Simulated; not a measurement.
## BaTiO3, response to strain

Consider BaTiO₃ (space group P4mm, No. 99).

```yaml
crystal:
  lattice:
    - [3.98546, 0.00000, 0.00000]
    - [0.00000, 3.98546, 0.00000]
    - [0.00000, 0.00000, 4.20133]
  atoms:
    - { symbol: Ti, position: [0.50000, 0.50000, 0.45767] }
    - { symbol: Ba, position: [0.00000, 0.00000, 0.94044] }
    - { symbol: O, position: [0.50000, 0.50000, 0.88899] }
    - { symbol: O, position: [0.50000, 0.00000, 0.40945] }
    - { symbol: O, position: [0.00000, 0.50000, 0.40945] }
```

Cartesian axes are those of the cell as printed.

Strains are applied to the cell and any free atomic positions relax.

Levels (PAW): PBE (420 eV, no spin-orbit coupling); PBEsol (420 eV, no spin-orbit coupling).

The base cell above is that of PBE; each level relaxes its own structures.

| case | band gap, PBE | band gap, PBEsol |
|---|---|---|
| isotropic strain −2.34 % | 1.93 eV | 1.94 eV |
| uniaxial strain ε_yy = −2.96 % | 1.90 eV | … |
| strain tensor (xx, yy, zz, yz, xz, xy) = (+0.23, −0.63, +1.02, +1.33, +0.32, −1.00) % | 2.12 eV | … |

Task: What belongs in the blanks?

Result: 
- uniaxial strain ε_yy = −2.96 %, band gap, PBEsol: 1.90 eV
- strain tensor (xx, yy, zz, yz, xz, xy) = (+0.23, −0.63, +1.02, +1.33, +0.32, −1.00) %, band gap, PBEsol: 2.01 eV

The two levels differ by at most about 0.11 eV. They put the cases in the same order.

Stability against distortions was not tested. All final runs are without spin polarisation.
